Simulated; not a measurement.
Several settings converged on the (111) slab of YMgNi4 (cut from a parent of space group no. 216; 12 atoms in the cell)

```
MgNi4Y
1.0
    4.92380     0.00000     0.00000
    2.46190     4.26414     0.00000
    0.00000     0.00000    21.51931
Mg Ni Y
2 8 2
Direct
  0.07352   0.07352   0.34777
  0.40686   0.40686   0.53460
  0.07766   0.57146   0.41754
  0.57146   0.07766   0.41754
  0.40686   0.40686   0.32529
  0.57146   0.57146   0.41754
  0.41099   0.90479   0.60437
  0.90479   0.41099   0.60437
  0.74019   0.74019   0.51211
  0.90479   0.90479   0.60437
  0.07352   0.07352   0.48789
  0.40686   0.40686   0.67471
```
Moments meant for the start (each program seeds them in its own way; μB, in the order of the atoms Mg Mg Ni Ni Ni Ni Ni Ni Ni Ni Y Y): 0.0 0.0 2.0 2.0 2.0 2.0 2.0 2.0 2.0 2.0 0.0 0.0.

Base method: PBEsol, default PAW files made with PBE (plane waves).

Base settings: basis.ecutwfc = 420 eV; kpoints.mp_grid.grid = 4 4 1; hamiltonian.xc = pbesol; hamiltonian.pseudopotentials = {kind: paw} (the program's default PAW files); magnetization.spin_polarized = true; scf.occupations.method = fermi_dirac; scf.occupations.width = 0.1 eV.

The count of work is k-points × plane waves × bands × iterations; it is no time. Core times come from one kind of shared machine, to one figure; runs under 30 s give none.

**The vacuum**

The mesh stays at the base's, so the ladder's end is converged at best in this setting alone.

Only quantities that move along the ladder and can be compared are tabulated.

These are the values that this program gave, and no reference: magnetic slabs can end in a higher state.

```csv
vacuum between outermost atoms (Å),free energy less the last step's (meV/atom),largest difference of a force vector from the last step's (eV/Å),net moment (μB/atom)
3.0,-103.95,1.554,0.027
5.0,-16.47,0.358,0.109
7.0,-2.45,0.022,0.101
10.0,-0.99,0.010,0.097
14.0,-0.48,0.005,0.097
30.0,0.00,0.000,0.098
```

Smallest vacuum between outermost atoms (Å) that holds the net moment within 0.01 μB/atom of the last step, with all finer ones: 7.0; the step before is off by 0.011 μB/atom.

Smallest vacuum between outermost atoms (Å) that holds the free energy within 2 meV/atom of the last step, with all finer ones: 10.0; the step before is off by 2.4 meV/atom.

**The k-point mesh**

Only quantities that move along the ladder and can be compared are tabulated.

These are the values that this program gave, and no reference: magnetic slabs can end in a higher state.

| kpoints.mp_grid.grid | free energy less the last step's (meV/atom) | largest difference of a force vector from the last step's (eV/Å) | net moment (μB/atom) | count of work / last | core time / last (rough) |
|---|---|---|---|---|---|
| 2 2 1 | 5.58 | 0.333 | 0.080 | 0.21 | 0.2 |
| 4 4 1 | -3.35 | 0.057 | 0.097 | 0.39 | 0.3 |
| 5 5 1 | 1.10 | 0.033 | 0.087 | 0.50 | 0.5 |
| 7 7 1 | 0.18 | 0.005 | 0.068 | 0.80 | 0.7 |
| 8 8 1 | 0.00 | 0.000 | 0.070 | 1.0 | 1 |

Coarsest kpoints.mp_grid.grid that holds the forces within 0.02 eV/Å of the last step, with all finer ones: 7 7 1; the step before is off by 0.033 eV/Å.

Coarsest kpoints.mp_grid.grid that holds the net moment within 0.02 μB/atom of the last step, with all finer ones: 5 5 1; the step before is off by 0.027 μB/atom.

Coarsest kpoints.mp_grid.grid that holds the free energy within 2 meV/atom of the last step, with all finer ones: 5 5 1; the step before is off by 3.4 meV/atom.

**The plane-wave cutoff**

The mesh stays at the base's, so the ladder's end is converged at best in this setting alone.

Only quantities that move along the ladder and can be compared are tabulated.

These are the values that this program gave, and no reference: magnetic slabs can end in a higher state.

```csv
basis.ecutwfc,free energy less the last step's (meV/atom),largest difference of a force vector from the last step's (eV/Å),net moment (μB/atom),count of work / last,core time / last (rough)
210 eV,7196.56,0.872,0.034,0.19,0.3
250 eV,1695.69,0.322,0.090,0.24,0.3
295 eV,252.46,0.214,0.091,0.29,0.4
420 eV,1.17,0.001,0.097,0.54,0.6
505 eV,0.30,0.000,0.097,0.68,0.8
630 eV,0.00,0.000,0.098,1.0,1
```

Coarsest basis.ecutwfc that holds the net moment within 0.05 μB/atom of the last step, with all finer ones: 250 eV, at 0.24 of the last step's count of work and about 0.3 of the last step's time; the step before is off by 0.063 μB/atom.

Coarsest basis.ecutwfc that holds the forces within 0.02 eV/Å of the last step, with all finer ones: 420 eV; the step before is off by 0.21 eV/Å.

Coarsest basis.ecutwfc that holds the free energy within 5 meV/atom of the last step, with all finer ones: 420 eV; the step before is off by 250 meV/atom.

On the base run: the starting cell comes from a database of computed structures (which also holds hypothetical and non-ambient phases and stackings), without a prior relaxation at this level. The slab is cut from that crystal, and its faces are unrelaxed. Its lattice was rescaled by up to half a per cent. The moments shrank to a small part of their start, a low-spin state that need not be the lowest. The program warned that a starting moment was not kept. The two faces of this cut differ, and no dipole correction was used. In the base run, forces exceed 1 eV/Å.

Keys are those of the program.
